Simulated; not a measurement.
SiC under load (space group P6_3mc), PBE with spin-orbit coupling, rigid bands. Condition of this run: uniaxial stress along c of 5 GPa (compression positive) (the target of the relaxation). Band gap 2.34 eV, N_c = 1.07e19 cm⁻³ and N_v = 8.97e19 cm⁻³ at 300 K, conductivity masses along x (a = (3.08, 0.00, 0.00) Å; b = (-1.54, 2.67, 0.00) Å; c = (0.00, 0.00, 5.00) Å) of 0.443 mₑ (electrons) and 1.45 mₑ (holes). Take k_BT = 0.02585 eV.

Task: A film of it is 3 nm thick, with its normal along the direction named. Estimate the confinement energies in an infinite well.

Result: ħ²π²/(2m t²) = 0.376 eV·nm²/(m/mₑ × t²) gives 94.3 meV for electrons and 28.8 meV for holes, so the gap would widen to about 2.46 eV. Finite barriers and nonparabolic bands lower this, and with several valleys or bands the heaviest mass along the normal sets the lowest level, not this average.

Task: What thermal injection velocity √(2k_BT/πm) limits a ballistic channel along the direction named?

Result: 8.08e6 cm/s for electrons and 4.47e6 cm/s for holes, a ratio of √(m_h/m_e) = 1.81, for dilute carriers.

Task: Find the intrinsic carrier density and the intrinsic Fermi level.

Result: n_i = √(N_c N_v) exp(−E_g/2k_BT) = 3.10e19 × exp(−45.26) = 6.8e-1 cm⁻³. The level lies (k_BT/2) ln(N_v/N_c) = 27 meV from mid-gap (positive towards the conduction band). Each 0.1 eV added to the gap lowers n_i by a factor of 6.9.

Rigid bands with the computed gap; masses take one relaxation time for all states. Geometry: cell and atoms relaxed with PBEsol.
